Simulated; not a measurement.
**Input and output of a self-consistent single point for SnO2 (Pnnm, 6 atoms in the cell) (unnamed code)**

Level of theory: PBEsol, default PAW files made with PBE (plane waves; the unnamed code).

This input was run:

Unnamed-code input:
```yaml
# SnO2
crystal:
  lattice:
    - [4.79135200, 0.00000000, 0.00000000]
    - [0.00000000, 4.86998700, 0.00000000]
    - [0.00000000, 0.00000000, 3.24316900]
  atoms:
    - { symbol: Sn, position: [0.50000000, 0.50000000, 0.50000000] }
    - { symbol: Sn, position: [0.00000000, 0.00000000, 0.00000000] }
    - { symbol: O, position: [0.29185000, 0.32104000, 0.00000000] }
    - { symbol: O, position: [0.70815000, 0.67896000, 0.00000000] }
    - { symbol: O, position: [0.79185000, 0.17896000, 0.50000000] }
    - { symbol: O, position: [0.20815000, 0.82104000, 0.50000000] }
kpoints:
  mp_grid:
    grid: [5, 5, 7]
hamiltonian:
  xc: pbesol
  pseudopotentials:
    kind: paw
scf:
  occupations:
    method: fixed
output:
  forces: true
  eigenvalues: true
  stress: true
```

Output, abridged:

```
WARN basis.ecutwfc = 420 eV, the default
WARN dft: RAYON_NUM_THREADS=1 ignored (pool sized by the plan → 1); use --threads N
Pseudopotentials: kind: paw
Pseudopotential: Sn, paw, valence charge 14
Pseudopotential: O, paw, valence charge 6
Crystal: 6 atoms, lattice volume = 75.676 Å³
Basis set: ecut = 420 eV, 1479 PW (Γ), exchange–correlation on 72×72×48 points (8 copies of the dense FFT grid, shifted against one another)
Bands: 32, of which v1, the nominal top of the filled ones, is band 26 counted from 1 (25 counted from 0)
Symmetry: 8 space group operations
Space group: Pnnm (ITA 58), of the structure as read, at distance tolerance 4.2e-5 Å
k-points: 36 of 175
PAW frozen core: Sn, regenerated for the run's functional, and the local potential with it
PAW frozen core: O, regenerated for the run's functional, and the local potential with it
Initial density: superposition of atomic densities (neutral atoms: chi_scale 0, normalization atom), corrected by the library's trained network
Initial wavefunctions: pseudopotential atomic-orbital guess
Eigensolver: davidson
Functional: x = pbesol(κ = 0.804, μ = 0.12345679012345678), c = pbesol(β = 0.046)
SCF iter   1: F=—  HF=-14143.041524 eV  |F-HF|=—  |Δ(HF+E_count)|=         —  Δρ=1.63e-2  dr2=1.62e-1  ethr=1.77e-3  ⟨swp⟩=4.4  Hψ=4357  notcnv=0  defer=144
all-band conjugate gradients solve this SCF's bands
preconditioner: auto → Resta (q_TF=auto, 2.563 Å⁻¹)
SCF iter   2: F=—  HF=-14142.997082 eV  |F-HF|=—  |Δ(HF+E_count)|=   4.44e-2  Δρ=2.61e-3  dr2=2.42e-3  ethr=3.12e-4  ⟨swp⟩=2.1  Hψ=1856  notcnv=0  defer=144
SCF iter   3: F=—  HF=-14142.996942 eV  |F-HF|=—  |Δ(HF+E_count)|=   1.40e-4  Δρ=1.20e-3  dr2=6.69e-4  ethr=4.65e-6  ⟨swp⟩=2.0  Hψ=2091  notcnv=0  defer=144
SCF iter   4: F=—  HF=-14142.997021 eV  |F-HF|=—  |Δ(HF+E_count)|=   7.88e-5  Δρ=3.36e-4  dr2=8.68e-5  ethr=1.29e-6  ⟨swp⟩=2.0  Hψ=1666  notcnv=0  defer=109
SCF iter   5: F=—  HF=-14142.997041 eV  |F-HF|=—  |Δ(HF+E_count)|=   2.09e-5  Δρ=5.24e-5  dr2=2.57e-6  ethr=1.67e-7  ⟨swp⟩=2.9  Hψ=2080  notcnv=0  defer=62
SCF iter   6: F=-14142.997044 eV  HF=-14142.997044 eV  |F-HF|=1.33e-8  |Δ(HF+E_count)|=   2.61e-6  Δρ=8.44e-6  dr2=6.32e-8  ethr=1.92e-10  ⟨swp⟩=9.7  Hψ=7104  notcnv=0
SCF 1 converged in 6 iterations: F = -14142.997044 eV  dr2 = 6.32e-8
SCF converged after 6 iterations
Free energy (F): -14142.997044 eV
Harris-Foulkes:  -14142.997044 eV  (|F-HF|=1.33e-8)
Internal energy: -14142.997044 eV  (E = F + TS)
E sigma→0 (E₀):  -14142.997044 eV
Fermi energy:    8.464219 eV
--- Per-component energies (eV) ---
  E_band       = -162.254410
  E_kinetic    = 1074.381288
  E_local      = -2956.792382  (includes V_loc(G=0)·N_el)
  E_nonlocal   = 138.283231
  E_hartree    = 1514.012138
  E_xc         = -1042.329807
  E_vxc        = -559.867168  (∫ρ·V_xc dr)
  E_paw        = -8761.678679  (= ΣΔE_a)
  E_vpaw       = -886.297615  (= ΣTr[D̂ρ^β])
  E_aug_tail   = 0.009836  (compensation charges beyond the density's cutoff)
  E_ewald      = -4109.593501
  E_core_change = 0.710831  (= ΣΔE_core)
  E_smearing   = -0.000000  (= −TS)
  E_closure    = -0.000000  (closes the sum)
  Σ components = -14142.997044   (vs F -14142.997044, Δ=0.00e0)
--- Forces (eV/Å), atoms counted from 1 ---
  atom   1  Sn     0.00000000    -0.00000000     0.00000000
  atom   2  Sn     0.00000000     0.00000000     0.00000000
  atom   3  O      0.12311919    -0.00645981    -0.00000000
  atom   4  O     -0.12311919     0.00645981     0.00000000
  atom   5  O      0.12311919     0.00645981     0.00000000
  atom   6  O     -0.12311919    -0.00645981    -0.00000000
  max |Σ_I F_I| component: 4.16e-17 eV/Å
--- Stress (GPa, compression-positive) ---
       -6.112526      -0.000000       0.000000
       -0.000000      -6.340073       0.000000
        0.000000       0.000000      -7.575000
  P = ⅓ Tr σ = -6.6759 GPa (-66.759 kbar)
  The stress holds the Pulay correction. Without it, at fixed plane waves, as pw.x and ABINIT print it: P = -7.5361 GPa
--- Band table (eV; the first three rows and the last of 36) ---
  k-point 0: bands = ["-12.3925", "-11.7437", "-11.5390", "-11.5179", "-11.5143", "-11.4397", "-11.4125", "-11.3420", "-11.3156", "-11.3120", "-10.0172", "-8.2911", "-8.2542", "-6.7743", "0.5562", "4.4238", "4.7689", "4.8506", "5.6271", "6.5509", [...]
  k-point 1: bands = ["-12.3085", "-11.6667", "-11.6647", "-11.6568", "-11.5080", "-11.4511", "-11.4060", "-11.3426", "-11.3366", "-11.3329", "-9.9039", "-8.0293", "-7.9974", "-6.9073", "0.5561", "4.5886", "4.6144", "5.0012", "5.3169", "5.7604", [...]
  k-point 2: bands = ["-12.0985", "-11.9534", "-11.9534", "-11.5644", "-11.4284", "-11.4172", "-11.3893", "-11.3746", "-11.3721", "-11.3456", "-9.5221", "-7.4814", "-7.4604", "-7.3293", "0.6417", "3.5179", "4.3969", "5.0751", "5.1359", "5.4780", [...]
  k-point 35: bands = ["-12.2249", "-12.1585", "-11.7823", "-11.6852", "-11.4067", "-11.4054", "-11.3583", "-11.3566", "-11.3294", "-11.3273", "-8.4382", "-8.2886", "-7.1279", "-7.0267", "0.9114", "1.0423", "3.9014", "3.9073", "4.8600", "5.9419", [...]
```

The run converged in 6 iterations.

The starting cell comes from a database of computed structures (which also holds hypothetical and non-ambient phases and stackings), without a prior relaxation at this level. Its lattice was rescaled by a random factor within 2.5 % of one. With a pressure of about -7 GPa the cell is away from its equilibrium volume at this level. The unnamed code's pressure includes its estimate of the finite-basis (Pulay) stress. Without the estimate this run gives -7.54 GPa.
